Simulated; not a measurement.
A periodic model of amorphous Si24O30C8N6H6:

```xyz
74
Lattice="10.0958 0.0000 0.0000 0.0000 10.0958 0.0000 0.0000 0.0000 10.0958" Properties=species:S:1:pos:R:3 pbc="T T T"
Si     1.2554     8.1072     3.7258
Si     5.2678     4.3683     7.6354
Si     6.1309     1.9968    10.0416
Si     7.1015     0.7164     3.2530
Si     0.2068     8.7543     1.0139
Si     1.1172     2.6678     2.4507
Si     2.6177     7.9704     6.1522
Si     4.3044     6.7204     9.6994
Si     9.0771     6.1898     4.5039
Si     2.7091     2.6050     6.6204
Si     3.2752     4.7639     1.9744
Si     7.6661     2.6976     8.1200
Si     8.6222     1.0892     5.7910
Si     2.3591     9.9174     8.2550
Si     6.0072     3.0964     1.9636
Si     4.3811     9.5408     3.3962
Si     2.4463     9.9048     4.5789
Si    10.0626     3.8142     6.4737
Si     4.2394     9.8029     0.3399
Si     9.3492     8.9421     7.9823
Si     8.5484     0.5462     0.3839
Si     7.3282     6.2445     6.8873
Si     3.2241     6.9757     4.2084
Si     8.8005     4.5095     1.9271
O      5.9626     6.9834     7.5677
O      2.0187     3.7937     1.6190
O      4.3526     0.1386     1.8883
O      1.0454     1.2211     1.7290
O      2.5693     1.3499     7.6693
O      9.6854     3.2808     2.5201
O      4.6115     3.8710     2.1138
O      7.4061     0.4546     1.6577
O      9.7271     4.8858     5.2662
O      4.1283     3.4307     6.9231
O      9.9364     7.5700     4.4078
O      1.1177     7.8815     2.0561
O      5.2139     0.7123     9.5832
O      4.3955     7.8170     3.0064
O      4.6514     8.1803     0.2683
O      2.7503     9.9882     9.8546
O      1.5642     3.7589     6.8415
O      7.2155     4.1777     1.8047
O      3.1401     5.5219     3.4010
O      0.8685     9.3449     8.0785
O      7.6672     6.5824     5.2800
O      8.9795     9.8286     6.6068
O      6.2998     2.1693     3.2735
O      9.7335     2.2965     5.8823
O      0.0590     6.4091     7.4741
O      6.5917     4.6980     6.6941
O      3.5020     5.8216     0.7011
O      8.8745     5.7850     2.9208
O      8.4424     0.7495     4.1828
O      6.0264     3.2416     8.7405
C      9.0310     3.9096     8.0182
C      0.1430     0.4281     1.0048
C      7.1252     1.7801     6.6031
C      5.1417     6.0577     8.3346
C      9.2355     4.4035     9.2438
C      2.3638     1.8044     4.8727
C      9.1252     7.0775     7.5977
C      9.0845     8.0784     9.9864
N      8.3982     9.2887     9.3942
N      9.2745     4.8149     0.2795
N      7.7773     1.8284     9.5972
N      5.9949     9.7162     3.9653
N      1.8872     2.5943     3.9944
N      3.4040     8.7093     7.5809
H      6.3854     8.9195     4.4685
H      6.6089     2.4693     5.9259
H      4.4680     7.6395     2.0366
H      6.4320     0.9883     6.9148
H      8.4330     7.2373     0.1229
H      4.4037     8.8997     7.4899
```

Computed with PBE, scalar-relativistic without spin-orbit coupling (plane waves to 420 eV, PAW).

The cell was made by melting and quenching with the CHGNet potential and then relaxed with DFT. O and N atoms were pushed apart under 1.9 Å during the dynamics, to hinder bonds among them. The hot cell started wider than the set density and was brought back towards it in steps. It is the lowest in DFT energy of 2 quenches. It is a model cell: composition and starting density were chosen by hand, and all elements were melted together. No dispersion term was used. Its density started from a set value of 2.20 and ended at 2.16 g/cm³. The quench (nominally 470 K/ps over its main leg) was far faster than any real one, so the model tends to hold more defects than a real film. Values belong to this one cell and scatter from quench to quench. The volume was free in the relaxation, at fixed shape. Stress components on the final sampling reach 1.5 GPa.

Neighbours within Si-Si 2.60 Å, Si-O 2.02 Å, Si-C 2.19 Å, Si-N 2.00 Å, Si-H 1.70 Å, O-O 1.58 Å, O-C 1.64 Å, O-N 1.64 Å, O-H 1.20 Å, C-C 1.78 Å, C-N 1.72 Å, C-H 1.32 Å, N-N 1.70 Å, N-H 1.28 Å, H-H 0.90 Å count as bonded. Two cations that share two anions don't count as bonded, nor two that share one unless they lie closer than Si-Si 2.38 Å, Si-C 2.00 Å, C-C 1.63 Å.

Give the coordination numbers, mean bond lengths and angles.


```json
{
  "Mean coordination of Si": "3.88 (3 with 3, 21 with 4)",
  "Mean coordination of O": "2.03 (1 with 1, 27 with 2, 2 with 3)",
  "Mean coordination of C": "3.00 (1 with 2, 6 with 3, 1 with 4)",
  "Mean coordination of N": "2.67 (2 with 2, 4 with 3)",
  "Mean coordination of H": "1.00 (6 with 1)",
  "Mean Si-O bond": "1.661 Å (spread 0.053 Å, 57 counted)",
  "Mean Si-C bond": "1.869 Å (spread 0.100 Å, 13 counted)",
  "Mean Si-Si bond": "2.334 Å (spread 0.076 Å, 6 counted)",
  "Mean Si-N bond": "1.734 Å (spread 0.021 Å, 11 counted)",
  "Bond angle at Si": "mean 109.5°, spread 11.2°",
  "Bond angle at O": "mean 137.4°, spread 18.9°",
  "Bond angle at C": "mean 118.6°, spread 14.6°",
  "Bond angle at N": "mean 119.1°, spread 17.1°"
}
```

Which atoms depart from the most common coordination of their element?

Si5 has 3 (O36 1.64 Å, C56 1.77 Å, C62 1.79 Å; Si21 at 2.65 Å just beyond); Si7 has 3 (N68 1.79 Å, Si23 2.27 Å, Si17 2.50 Å); Si8 has 3 (O51 1.63 Å, O39 1.64 Å, C58 1.73 Å); O38 has 3 (H71 0.99 Å, Si16 1.77 Å, Si23 1.88 Å); O49 has 1 (C61 1.23 Å); O54 has 3 (Si2 1.75 Å, Si3 1.80 Å, Si12 1.84 Å); C57 has 4 (H70 1.10 Å, H72 1.10 Å, Si13 1.84 Å, Si12 1.85 Å); C59 has 2 (N64 1.20 Å, C55 1.34 Å); N64 has 2 (C59 1.20 Å, Si24 1.74 Å); N67 has 2 (C60 1.27 Å, Si6 1.73 Å).
